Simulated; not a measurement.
# Effective masses and thermopower of PbSe under load (space group I4/mmm)

Data:

```xyz
2
Lattice="0.0000 3.0124 3.0567 3.0124 0.0000 3.0567 3.0124 3.0124 0.0000" Properties=species:S:1:pos:R:3 pbc="T T T"
Pb     0.0000     0.0000     0.0000
Se     3.0124     3.0124     3.0567
```

Computed with PBEsol with spin-orbit coupling, rigid bands (plane waves, PAW). Condition of this run: biaxial stress xx = yy = 2 GPa (compression positive) (the target of the relaxation). Geometry: cell and atoms relaxed with PBEsol, then loaded as said.

| Quantity | Value |
|---|---|
| band gap | 0.37 eV |
| electron conductivity mass (300 K, dilute) | 0.30 (x), 0.30 (y), 0.27 (z) mₑ |
| hole conductivity mass (300 K, dilute) | 0.179 (x), 0.179 (y), 0.51 (z) mₑ |
| effective density of states N_c (300 K) | 4.3e19 cm⁻³ |
| effective density of states N_v (300 K) | 7.2e19 cm⁻³ |
| density-of-states mass, electrons | 1.44 mₑ |
| density-of-states mass, holes | 2.0 mₑ |
| Seebeck coefficient, n-type 1e19 cm⁻³, 300 K | -316 μV/K |
| best n-type power factor at 300 K for τ = 10 fs (best axis; densities from 1e16 to 1e21 cm⁻³ tried, whether or not they can be reached) | 18.0 μW/(cm·K²) at 1e20 cm⁻³ |
| Seebeck coefficient, p-type 1e19 cm⁻³, 300 K | 399 μV/K |
| best p-type power factor at 300 K for τ = 10 fs (best axis; densities from 1e16 to 1e21 cm⁻³ tried, whether or not they can be reached) | 66 μW/(cm·K²) at 3e20 cm⁻³ |

Rigid bands; masses and Seebeck coefficients take one relaxation time τ for all states and one kind of carrier; polarons and phonon drag are left out. With spin-orbit coupling this level can invert the band order at L, and then gap and masses differ in kind from the real crystal's.
